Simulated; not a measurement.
Li: response to strain

Take Li in the bcc (W type) structure (space group Im-3m, No. 229; a = 3.4343 Å; relaxed with 0.1 eV smearing) as the base. Axes: x, y, z lie along the cube axes.

Strains are applied to the cell and any free atomic positions relax; under biaxial strain the out-of-plane vector relaxes too.

Computed with PBEsol, PAW, 420 eV (spin-orbit coupling left out).

Notes on the quantities. in-plane stress: mean in-plane stress (compression positive; 0.0 means under 0.05 GPa in size); energy relative to the base: free energy F.

```tsv
case	ratio −ε⊥/ε∥	in-plane stress	energy relative to the base
base	–	–	0 meV/atom
biaxial strain −3.00 %, plane normal [001], relaxed out of plane	[?]	0.0 GPa	+0.2 meV/atom
biaxial strain −2.50 %, plane normal [001], relaxed out of plane	2.04	0.0 GPa	+0.1 meV/atom
biaxial strain −2.00 %, plane normal [001], relaxed out of plane	2.00	0.0 GPa	+0.1 meV/atom
biaxial strain −1.50 %, plane normal [001], relaxed out of plane	1.96	0.0 GPa	+0.1 meV/atom
biaxial strain −0.50 %, plane normal [001], relaxed out of plane	–	0.0 GPa	0.0 meV/atom
biaxial strain +0.50 %, plane normal [001], relaxed out of plane	–	0.0 GPa	0.0 meV/atom
biaxial strain +1.00 %, plane normal [001], relaxed out of plane	1.70	0.0 GPa	+0.1 meV/atom
biaxial strain +2.00 %, plane normal [001], relaxed out of plane	1.61	-0.1 GPa	+0.3 meV/atom
biaxial strain +2.50 %, plane normal [001], relaxed out of plane	1.56	-0.2 GPa	+0.5 meV/atom
```

Task: Fill in the withheld entry from the trend.

Result: 
- biaxial strain −3.00 %, plane normal [001], relaxed out of plane, ratio −ε⊥/ε∥: 2.09

No phonon test of stability was made.
